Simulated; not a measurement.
# Mn3Sn: pressure series

The reference is Mn3Sn (space group P6_3/mmc, No. 194; a = 5.367 Å, c = 4.246 Å; run as a collinear ferromagnet).

Cell and atoms are relaxed at each pressure.

Computed with PBEsol (PAW; 420 eV plane waves; no spin-orbit coupling).

Notes on the quantities. enthalpy: H = E + PV relative to the base's energy.

```tsv
change	enthalpy	lattice parameter a
base	–	536.7 pm
3 GPa	+0.25 eV/atom	533.5 pm
7 GPa	+0.57 eV/atom	529.7 pm
15 GPa	+1.19 eV/atom	523.1 pm
30 GPa	+2.31 eV/atom	513.3 pm
```

Real Mn3Sn is a noncollinear antiferromagnet with a clearly larger cell; that order was not run, so these values belong to the ferromagnetic state only. Relaxations can't break the symmetry they start with, and stability was not tested. The cell may lie outside the range where this phase exists.
